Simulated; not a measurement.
The complex Ga vacancy + N vacancy in wurtzite GaN (the Ga site; N 1.97 Å away) and its isolated parts, with the Fermi level 0.90 eV above the valence-band maximum, each in the most stable bound charge state of those tried. For the complex these were only −1, 0 and +1, so a more negative state could lie lower and raise the binding energy.

These are PBE, PAW (plane waves to 420 eV) values and carry that method's errors. Set-up: 96-site cell; 2×2×2 shifted k-points; host gap 1.71 eV; charged states image-corrected; finite-size errors of tenths of an eV; flagged in the runs: for some of the defects a host whose relaxation on this sampling wasn't shown to rest.

```
defect                                                          charge  E_f, elements as references (eV)
--------------------------------------------------------------  ------  --------------------------------
Ga vacancy                                                          −1                              6.71
N vacancy                                                           +1                              2.32
Ga vacancy + N vacancy [started at the Ga site; N 1.97 Å away]      −1                              6.93
```

Binding energy, the parts less the complex: 6.71 + 2.32 − (6.93) = 2.10 eV, bound. The charge changes by −1 on pairing, so the value moves with the Fermi level.
